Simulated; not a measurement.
**VO2, pressure series**

The reference is VO₂ (space group C2/m, No. 12; a = 11.8638 Å, b = 3.6971 Å, c = 6.3185 Å, α = γ = 90.00°, β = 106.99°; ferromagnetic).

Cell and atoms are relaxed at each pressure.

Computed with DFT with PBEsol, PAW potentials and a 420 eV plane-wave cutoff, spin-orbit coupling left out.

Notes on the quantities. enthalpy: H = E + PV relative to the base's energy.

```csv
change,enthalpy,largest site moment,volume per atom
base,–,0.84 μB,11.04 Å³
pressure 0.3 GPa,+0.02 eV/atom,0.84 μB,11.03 Å³
pressure 0.7 GPa,+0.05 eV/atom,0.83 μB,11.01 Å³
pressure 1.5 GPa,+0.10 eV/atom,0.83 μB,10.96 Å³
pressure 3 GPa,+0.21 eV/atom,0.83 μB,10.88 Å³
pressure 5 GPa,+0.34 eV/atom,0.82 μB,___
```

Question: Fill in the withheld entries from the trend.

Answer: 
- pressure 5 GPa, volume per atom: 10.78 Å³

The magnetic state is the one reached from the starting moments; the real material's order can differ, and small cells can't hold many antiferromagnetic ones. Load acts through the strain it causes; cell and atoms are relaxed under it. Stability against distortions was not tested. Competing high-pressure phases were not computed. No Hubbard U is applied, and correlation can decide whether such a compound is a metal.
